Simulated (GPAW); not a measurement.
GPAW run on YBRh₃ (Pm-3m, 5 atoms in the cell): self-consistent single point.

Level of theory: LDA (Perdew-Wang 92), GPAW PAW datasets LDA (gpaw-data 1.0.1) (plane waves; GPAW 25.7.0).

```xyz
5
Lattice="4.1788 0.0000 0.0000 0.0000 4.1788 0.0000 0.0000 0.0000 4.1788" Properties=species:S:1:pos:R:3 pbc="T T T"
Y      0.0000     0.0000     0.0000
B      2.0894     2.0894     2.0894
Rh     0.0000     2.0894     2.0894
Rh     2.0894     0.0000     2.0894
Rh     2.0894     2.0894     0.0000
```

Reference input (self-consistent single point, DFT PBEsol, plane waves, GPAW PAW datasets PBEsol (made by gpaw-setup)): mode = pw; ecut = 950 eV; xc = PBEsol; kpts = 7 7 7; mesh shift (steps) = 0 0 0; occupations.name = methfessel-paxton; occupations.width = 0.136 eV; occupations.order = 0; nbands = -13; convergence.density = 1e-05 e/electron; symmetry.symmorphic = false; symmetry.tolerance = 0.0005. This run's input differs from it in these lines:

```diff
@@ -16,3 +16,3 @@
 calc = GPAW(mode={'name': 'pw', 'ecut': 950},
-            xc='PBEsol',
+            xc='LDA',
             kpts=(7, 7, 7),
```

Its files differ too (potentials: GPAW PAW datasets LDA (gpaw-data 1.0.1)).

Output, abridged:

```
     iter     time        total  log10-change:
                         energy   eigst   dens
iter:   1 --:--:--   -46.355023
iter:   2 --:--:--   -45.338076   -1.35  -1.27
iter:   3 --:--:--   -43.153099   -0.95  -1.32
iter:   4 --:--:--   -43.038460   -2.45  -1.81
iter:   5 --:--:--   -42.948301   -2.26  -1.78
iter:   6 --:--:--   -42.863430   -2.66  -1.89
iter:   7 --:--:--   -42.842605   -2.50  -2.06
iter:   8 --:--:--   -42.850876c  -3.38  -2.41
iter:   9 --:--:--   -42.831169c  -3.27  -2.35
iter:  10 --:--:--   -42.826826c  -3.83  -2.76
iter:  11 --:--:--   -42.826839c  -5.10  -3.58
iter:  12 --:--:--   -42.826892c  -5.47  -3.59
iter:  13 --:--:--   -42.826591c  -5.31  -3.53
iter:  14 --:--:--   -42.826608c  -6.83  -4.08
iter:  15 --:--:--   -42.826615c  -7.27  -4.34
iter:  16 --:--:--   -42.826616c  -6.57  -4.31
iter:  17 --:--:--   -42.826619c  -7.88c -4.60
iter:  18 --:--:--   -42.826618c  -8.21c -4.85
iter:  19 --:--:--   -42.826618c  -9.37c -4.97
iter:  20 --:--:--   -42.826618c  -8.62c -5.01c
Converged after 20 iterations.

Dipole moment: (-0.000000, -0.000000, -0.000000) |e|*Ang

Energy contributions relative to reference atoms: (reference = -482677.891408)

Kinetic:         +0.232534
Potential:       -5.529984
External:        +0.000000
XC:             -36.829809
Entropy (-ST):   -0.039347
Local:           -0.679686
SIC:             +0.000000
--------------------------
Free energy:    -42.846292
Extrapolated:   -42.826618

Showing only first 2 kpts
 Kpt  Band  Eigenvalues  Occupancy
  0    27      9.13127    2.00000
  0    28     10.09061    0.00382
  0    29     10.09061    0.00382
  0    30     10.09061    0.00382

  1    27      9.47459    1.99956
  1    28      9.95710    0.13249
  1    29     10.09100    0.00377
  1    30     10.66362    0.00000

Fermi level: 9.81243

No gap
No difference between direct/indirect transitions
Energy (eV): -42.826618

Forces in eV/Ang:
  0 Y     0.00000    0.00000    0.00000
  1 B     0.00000    0.00000    0.00000
  2 Rh    0.00000    0.00000    0.00000
  3 Rh    0.00000    0.00000    0.00000
  4 Rh    0.00000    0.00000    0.00000

Stress tensor:
     0.048566     0.000000     0.000000
     0.000000     0.048566     0.000000
     0.000000     0.000000     0.048566
Stress (GPa, Voigt): [7.7811 7.7811 7.7811 0.     0.     0.    ]
```

The run converged in 20 iterations. GPAW prints stress with tension positive. 

The starting cell comes from a database of computed structures (which also holds hypothetical and non-ambient phases and stackings), without a prior relaxation at this level. Spin polarisation is off.

Cost on one core of a shared machine: roughly 2 min.
